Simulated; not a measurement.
Input and output of a self-consistent single point for body-centred cubic Ni with every second atom taken out (1 atom in the cell) (unnamed code). Ni's stable phase is face-centred cubic.

Method: LDA (PW92), default PAW files made with PBE (plane waves; the unnamed code).

The change in words: 2 x 1 x 1 supercell, one of its two Ni atoms taken out, nothing relaxed; kpoints.mp_grid.grid: 16 16 16 → 8 16 16. Reference geometry:
```yaml
crystal:
  lattice:
    - [-1.39063, 1.39063, 1.39063]
    - [1.39063, -1.39063, 1.39063]
    - [1.39063, 1.39063, -1.39063]
  atoms:
    - { symbol: Ni, position: [0.00000, 0.00000, 0.00000], spin: 2.0 }
```
(The spins are starting values, not results.)

Reference input (self-consistent single point, DFT, LDA (PW92), plane waves, default PAW files made with PBE): basis.ecutwfc = 420 eV; kpoints.mp_grid.grid = 16 16 16; hamiltonian.xc = lda; hamiltonian.pseudopotentials = {kind: paw} (the program's default PAW files); magnetization.spin_polarized = true; scf.occupations.method = fermi_dirac; scf.occupations.width = 0.1 eV. This run's input differs from it in these lines:

Unnamed-code input:
```diff
@@ -2,3 +2,3 @@
   lattice:
-    - [-1.390634, 1.390634, 1.390634]
+    - [-2.781268, 2.781268, 2.781268]
     - [1.390634, -1.390634, 1.390634]
@@ -6,3 +6,3 @@
   atoms:
-    - { symbol: Ni, position: [0.000000, 0.000000, 0.000000], spin: 2.0 }
+    - { symbol: Ni, position: [0.500000, 0.000000, 0.000000], spin: 2.0 }
 basis:
@@ -10,3 +10,3 @@
 kpoints:
-  mp_grid: { grid: [16, 16, 16] }
+  mp_grid: { grid: [8, 16, 16] }
 hamiltonian:
```

Output, abridged:

```
SCF iter   1: F=—  HF=-5770.912436 eV  |F-HF|=—  |Δ(HF+E_count)|=         —  Δρ=7.66e-2 (↑7.66e-2 ↓7.54e-2)  dr2=1.96e-1  dr2_m=1.10e0  M=1.122 μB ∫|m|=1.174 μB  β_m=0.30  ethr=1.09e-3  ⟨swp⟩=1.0  Hψ=60674  notcnv=0
Mixer restart at iter 1: flushing history
all-band conjugate gradients solve this SCF's bands
preconditioner: auto → none
   [... lines left out ...]
SCF iter   9: F=—  HF=-5771.641949 eV  |F-HF|=—  |Δ(HF+E_count)|=   3.50e-8  Δρ=4.68e-6 (↑6.23e-7 ↓4.68e-6)  dr2=1.34e-9  dr2_m=1.09e-9  M=0.861 μB ∫|m|=0.948 μB  β_m=0.90  ethr=3.20e-10  ⟨swp⟩=2.2  Hψ=14557  notcnv=0  defer=122
SCF iter  10: F=-5771.641949 eV  HF=-5771.641949 eV  |F-HF|=9.32e-10  |Δ(HF+E_count)|=  9.58e-10  Δρ=2.00e-6 (↑8.58e-7 ↓2.00e-6)  dr2=1.12e-9  dr2_m=8.87e-11  M=0.861 μB ∫|m|=0.948 μB  ethr=7.46e-12  ⟨swp⟩=2.5  Hψ=29421  notcnv=0
SCF 1 converged in 10 iterations: F = -5771.641949 eV  dr2 = 1.12e-9
Magnetization: 0.8608 μB (9.4304 up, 8.5696 down)
Absolute magnetization: 0.9486 μB (∫|ρ↑−ρ↓|, with the PAW one-centre terms)
Spin contamination: 0.0146 ħ² per cell (⟨S²⟩ above its minimum at these occupations)
Per-site moments (μB): [0.897981316925973]
Free energy (F): -5771.641949 eV
Internal energy: -5771.547745 eV  (E = F + TS)
E sigma→0 (E₀):  -5771.594847 eV
Entropy (-TS):   -0.094203 eV (-94.203 meV/atom)
Fermi energy:    6.320842 eV
--- Forces (eV/Å), atoms counted from 1 ---
  atom   1  Ni    -0.00000000     0.00000000     0.00000000
--- Stress (GPa, compression-positive) ---
      -24.593486       0.000000      -0.000000
       -0.000000     -10.481836       4.723230
        0.000000       4.723230     -10.481836
  P = ⅓ Tr σ = -15.1857 GPa (-151.857 kbar)
  The stress holds the Pulay correction. Without it, at fixed plane waves, as pw.x and ABINIT print it: P = -15.2278 GPa
```

The run converged in 10 iterations. Against the reference run the free energy rises by 1.63 eV/atom and the size of the net moment goes from 0.47 to 0.86 μB/atom. In so small a cell, taking out one atom removes every second (011) plane of the crystal. These changes are therefore those of separated atomic layers, not of an isolated vacancy, and the energy is no vacancy formation energy.

The starting cell comes from a database of computed structures (which also holds hypothetical and non-ambient phases and stackings), without a prior relaxation at this level. Its lattice was rescaled by up to half a per cent. With one magnetic atom in the cell only a parallel order is possible.
